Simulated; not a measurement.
AlAs/ZnSe (001) superlattice on AlAs, mixed-anion interfaces in a 2x1 pattern

A (001) superlattice of 6 double layers of AlAs and 6 of ZnSe (both in the zinc blende type), in-plane lattice that of AlAs; at each interface one plane holds the two anions half and half, in a 2x1 pattern; the cell holds Se12As12Al12Zn12.

Level of theory: PBE (plane waves to 420 eV, PAW). Spin–orbit coupling is left out; PBE gaps are too small against experiment. Its k-point mesh 3×6×1, Fermi–Dirac width 0.01 eV.

```
Item                                                                 Result
------------------------------------------------------------------  -------
period                                                              34.41 Å
in-plane lattice vector                                             8.102 Å
PBE gap of the superlattice over the mesh and listed points off it  0.84 eV
```

```xyz
48
Lattice="8.1024 0.0000 0.0000 0.0000 4.0512 0.0000 0.0000 0.0000 34.4056" Properties=species:S:1:pos:R:3 pbc="T T T"
Se     2.0256     0.0000    34.4209
As     6.0768     0.0000     0.0336
Al     2.0256     2.0256     1.4930
Al     6.0768     2.0256     1.3920
As    -0.0119     2.0256     2.8673
As     4.0632     2.0256     2.8673
Al     0.0168     0.0000     4.2983
Al     4.0344     0.0000     4.2983
As     2.0256     0.0000     5.7471
As     6.0768     0.0000     5.7116
Al     2.0256     2.0256     7.1748
Al     6.0768     2.0256     7.1454
As    -0.0101     2.0256     8.5907
As     4.0614     2.0256     8.5907
Al    -0.0104     0.0000    10.0217
Al     4.0616     0.0000    10.0217
As     2.0256     0.0000    11.4342
As     6.0768     0.0000    11.4699
Al     2.0256     2.0256    12.8602
Al     6.0768     2.0256    12.9065
As     0.0252     2.0256    14.3141
As     4.0260     2.0256    14.3141
Al    -0.0797     0.0000    15.7379
Al     4.1309     0.0000    15.7379
Se     2.0256     0.0000    17.1397
As     6.0768     0.0000    17.2041
Zn     2.0256     2.0256    18.6925
Zn     6.0768     2.0256    18.5295
Se    -0.0094     2.0256    20.0497
Se     4.0606     2.0256    20.0497
Zn     0.0191     0.0000    21.4872
Zn     4.0321     0.0000    21.4872
Se     2.0256     0.0000    22.9392
Se     6.0768     0.0000    22.9013
Zn     2.0256     2.0256    24.3714
Zn     6.0768     2.0256    24.3379
Se    -0.0108     2.0256    25.7882
Se     4.0620     2.0256    25.7882
Zn    -0.0137     0.0000    27.2221
Zn     4.0649     0.0000    27.2221
Se     2.0256     0.0000    28.6345
Se     6.0768     0.0000    28.6777
Zn     2.0256     2.0256    30.0594
Zn     6.0768     2.0256    30.1191
Se     0.0302     2.0256    31.5265
Se     4.0211     2.0256    31.5265
Zn    -0.1176     0.0000    32.9605
Zn     4.1688     0.0000    32.9605
```
